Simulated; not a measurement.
Terminations of the (10-11) face of MgB2 against the chemical potential of B. Δμ(B) runs from -0.19 eV (Mg-rich) to 0 (B-rich), a span set by the bulk's formation energy; reservoirs: alpha boron, hcp Mg. Values are surface energies in J/m², without vibrational terms. Labels give the top and bottom planes; other terminations than these are not in the comparison.

Computed with PBE (plane waves to 420 eV, PAW).

```tsv
Δμ(B) (eV)	B / B (stoichiometric)	B / B (excess 2 B)
-0.19	1.78	2.95
-0.16	1.78	2.91
-0.12	1.78	2.86
-0.08	1.78	2.81
-0.04	1.78	2.77
0.00	1.78	2.72
```
